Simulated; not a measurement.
# A computed series for W: response to strain

Take W in the bcc (W type) structure (space group Im-3m, No. 229; a = 3.184 Å; relaxed with 0.1 eV smearing) as the base. Axes: x, y, z lie along the cube axes.

Strains are applied to the cell and any free atomic positions relax; under biaxial strain the out-of-plane vector relaxes too.

All numbers come from PBE, spin-orbit coupling left out.

Notes on the quantities. energy relative to the base: free energy F; pressure: mean of the normal stresses, compression positive.

```json
[
 {"variant": "base", "energy relative to the base": "0 meV/atom", "space group": "Im-3m (No. 229)", "pressure": "0.0 GPa", "volume per atom": "16.14 Å³"},
 {"variant": "biaxial strain −0.99 %, plane normal [001], relaxed out of plane", "energy relative to the base": "+5.5 meV/atom", "space group": "I4/mmm (No. 139)", "pressure": "3.7 GPa", "volume per atom": "15.95 Å³"},
 {"variant": "biaxial strain −0.57 %, plane normal [110], relaxed out of plane", "energy relative to the base": "+1.8 meV/atom", "space group": "Fmmm (No. 69)", "pressure": "2.1 GPa", "volume per atom": "16.03 Å³"},
 {"variant": "biaxial strain +0.14 %, plane normal [110], relaxed out of plane", "energy relative to the base": "+0.1 meV/atom", "space group": "Fmmm (No. 69)", "pressure": "-0.5 GPa", "volume per atom": "16.16 Å³"},
 {"variant": "biaxial strain +0.31 %, plane normal [110], relaxed out of plane", "energy relative to the base": "+0.5 meV/atom", "space group": "Fmmm (No. 69)", "pressure": "-1.1 GPa", "volume per atom": "16.19 Å³"},
 {"variant": "biaxial strain −3.36 %, plane normal [111], relaxed out of plane", "energy relative to the base": "+63 meV/atom", "space group": "R-3m (No. 166)", "pressure": "12.7 GPa", "volume per atom": "15.57 Å³"},
 {"variant": "isotropic strain −3.46 %", "energy relative to the base": "___", "space group": "Im-3m (No. 229)", "pressure": "39.8 GPa", "volume per atom": "14.52 Å³"},
 {"variant": "isotropic strain +2.55 %", "energy relative to the base": "+82 meV/atom", "space group": "Im-3m (No. 229)", "pressure": "-19.5 GPa", "volume per atom": "17.40 Å³"},
 {"variant": "uniaxial strain ε_xx = −0.73 %", "energy relative to the base": "+1.4 meV/atom", "space group": "I4/mmm (No. 139)", "pressure": "___", "volume per atom": "16.02 Å³"},
 {"variant": "uniaxial strain ε_zz = +0.76 %", "energy relative to the base": "+1.5 meV/atom", "space group": "I4/mmm (No. 139)", "pressure": "-2.2 GPa", "volume per atom": "16.26 Å³"}
]
```

Task: Fill in the withheld entries from the trend.

Result: 
- isotropic strain −3.46 %, energy relative to the base: +184 meV/atom
- uniaxial strain ε_xx = −0.73 %, pressure: 2.3 GPa

Whether these cells are dynamically stable was not tested. The final runs are not spin-polarised.
